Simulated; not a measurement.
**Sc: response to strain**

Take Sc in the hcp (Mg type) structure (space group P6_3/mmc, No. 194; relaxed with 0.1 eV smearing) as the base.

```xyz
2
Lattice="3.3179 0.0000 0.0000 -1.6590 2.8734 0.0000 0.0000 0.0000 5.1860" Properties=species:S:1:pos:R:3 pbc="T T T"
Sc     0.0000     1.9156     3.8895
Sc     1.6590     0.9578     1.2965
```

Cartesian axes are those of the cell as printed.

Strains are applied to the cell and any free atomic positions relax; under biaxial strain the out-of-plane vector relaxes too; under stress the whole cell relaxes.

Method: DFT with PBE, PAW potentials and a 420 eV plane-wave cutoff, scalar-relativistic without spin-orbit coupling.

```csv
change,space group,shortest interatomic distance
base,P6_3/mmc (No. 194),3.224 Å
"biaxial strain −0.63 %, plane normal [001], relaxed out of plane",P6_3/mmc (No. 194),3.224 Å
isotropic strain +2.12 %,P6_3/mmc (No. 194),3.292 Å
"uniaxial stress, 5 GPa compression along x",Cmcm (No. 63),3.132 Å
```

Stability under load was not tested beyond the relaxation. All final runs are without spin polarisation.
